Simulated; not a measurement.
System: Li₂NiO₂ (P-3m1, No. 164, 5 atoms in the cell; start mp-19308). Method: PBEsol (PAW).

Numerical settings: plane-wave cutoff 500 eV, 18×18×8 k mesh (along the axes of the cell as run), Fermi–Dirac smearing 0.05 eV, spin-polarised start, scalar-relativistic PAW data made under PBE.

Cell (relaxed at this level):

```cif
data_Li2NiO2
_chemical_formula_sum 'Li2 Ni1 O2'
_space_group_name_H-M_alt 'P-3m1'
_space_group_IT_number 164
_space_group_name_Hall '-P 3 2"'
_cell_length_a 3.09946
_cell_length_b 3.09946
_cell_length_c 4.93396
_cell_angle_alpha 90.000
_cell_angle_beta 90.000
_cell_angle_gamma 120.000
loop_
_atom_site_label
_atom_site_type_symbol
_atom_site_symmetry_multiplicity
_atom_site_Wyckoff_symbol
_atom_site_fract_x
_atom_site_fract_y
_atom_site_fract_z
_atom_site_occupancy
Li1 Li 2 d 0.66667 0.33333 0.14879 1
Ni1 Ni 1 b 0.00000 0.00000 0.50000 1
O1 O 2 d 0.33333 0.66667 0.26940 1
```

Q: Estimate the band gap that the calculation returns.

A: 
- band gap: 1.20 eV (on the SCF k mesh)

Note: the magnetic order was assumed, not searched for or taken from measurement; a magnet's gap depends somewhat on the PAW data; the relaxation could not lower the start's symmetry, so the cell can be a saddle point above a distorted one.

The computed numbers hold no vibrational or temperature effects.

The result took very roughly 5 core-minutes.

A start named mp-… is a Materials Project structure, which need not be a measured phase.
